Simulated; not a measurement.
**MoSi2, response to strain**

Base system: MoSi2 (space group I4/mmm, No. 139; a = 3.217 Å, c = 7.875 Å; relaxed with 0.1 eV smearing). Axes: x, y, z lie along a, b, c of the conventional cell.

Strains are applied to the cell and any free atomic positions relax.

Level of theory: PBE (PAW, no spin-orbit coupling).

Notes on the quantities. energy relative to the base: free energy F.

| uniaxial strain ε_xx (%) | energy relative to the base (meV/atom) |
|---|---|
| -3 | 15.7 |
| -2.5 | ? |
| -2 | 6.9 |
| -1.5 | 3.8 |
| -1 | 1.7 |
| -0.5 | 0.4 |
| 0 | 0.0 |

Q: Fit ΔE = Aε² + Bε³ (ε in %) to the rows shown and predict the withheld row.

A: Least squares on the printed values gives A = 1.66 and B = -0.027 meV/atom (largest residual 0.0 meV/atom); this predicts 10.8 meV/atom, and the run gives 10.8 meV/atom, in agreement.

Whether these cells are dynamically stable was not tested. The final runs are not spin-polarised.
